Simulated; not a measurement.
# FeCo3 (Pm-3m, No. 221, 4 atoms in the cell; start mp-1007852)

Calculation: LDA (plane waves, PAW).

Settings: plane-wave cutoff 520 eV, 16×16×16 k mesh, Fermi–Dirac smearing 0.05 eV, spin-polarised start, scalar-relativistic PAW data made under PBE.

Cell (relaxed at this level):

```cif
data_Co3Fe
_chemical_formula_sum 'Fe1 Co3'
_space_group_name_H-M_alt 'Pm-3m'
_space_group_IT_number 221
_space_group_name_Hall '-P 4 2 3'
_cell_length_a 3.43212
_cell_length_b 3.43212
_cell_length_c 3.43212
_cell_angle_alpha 90.000
_cell_angle_beta 90.000
_cell_angle_gamma 90.000
loop_
_atom_site_label
_atom_site_type_symbol
_atom_site_symmetry_multiplicity
_atom_site_Wyckoff_symbol
_atom_site_fract_x
_atom_site_fract_y
_atom_site_fract_z
_atom_site_occupancy
Fe1 Fe 1 a 0.00000 0.00000 0.00000 1
Co1 Co 3 c 0.00000 0.50000 0.50000 1
```

For FeCo3 (Pm-3m, No. 221, 4 atoms in the cell; start mp-1007852), the band gap is none. The cell is ferromagnetic, with 6.3 μB in all. Squeezed by 2 % in volume, it drops to 5.2 μB and the pressure is only 1.5 GPa; stretched by 2 %, it has 6.6 μB and the pressure is −3.8 GPa. The pressure is so far from linear in volume that these points give no reliable bulk modulus.

Note: the magnetic order was assumed, not searched for or taken from measurement; the relaxation could not lower the start's symmetry, so the cell can be a saddle point above a distorted one.

The computed numbers hold no vibrational or temperature effects.

A start named mp-… is a Materials Project structure, which need not be a measured phase.

The program is a code for electronic structure.
